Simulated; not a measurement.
# Response to strain in SrTe

The reference is SrTe in the rock salt structure (space group Fm-3m, No. 225).

```yaml
crystal:
  lattice:
    - [0.00000, 3.35951, 3.35951]
    - [3.35951, 0.00000, 3.35951]
    - [3.35951, 3.35951, 0.00000]
  atoms:
    - { symbol: Sr, position: [0.00000, 0.00000, 0.00000] }
    - { symbol: Te, position: [0.50000, 0.50000, 0.50000] }
```

Cartesian axes are those of the cell as printed.

Strains are applied to the cell and any free atomic positions relax; under biaxial strain the out-of-plane vector relaxes too.

The values are results of PBE, PAW, 420 eV (spin-orbit coupling left out), not measurements.

```json
[
 {"biaxial strain, plane normal [001], relaxed out of plane (%)": "-3", "out-of-plane strain (%)": "0.89"},
 {"biaxial strain, plane normal [001], relaxed out of plane (%)": "-2.5", "out-of-plane strain (%)": "0.74"},
 {"biaxial strain, plane normal [001], relaxed out of plane (%)": "-2", "out-of-plane strain (%)": "0.59"},
 {"biaxial strain, plane normal [001], relaxed out of plane (%)": "-1.5", "out-of-plane strain (%)": "0.44"},
 {"biaxial strain, plane normal [001], relaxed out of plane (%)": "-1", "out-of-plane strain (%)": "?"},
 {"biaxial strain, plane normal [001], relaxed out of plane (%)": "-0.5", "out-of-plane strain (%)": "0.14"},
 {"biaxial strain, plane normal [001], relaxed out of plane (%)": "0", "out-of-plane strain (%)": "0.00"}
]
```

### Question
Fit ε⊥ = −νε + γε² (strains in %) to the rows shown and predict the withheld row.

### Answer
Least squares on the printed values gives ν = 0.29 (the biaxial Poisson response) and γ = 0.003 (largest residual 0.00 %); this predicts 0.29 %, and the run gives 0.29 %, in agreement.

No phonon test of stability was made.
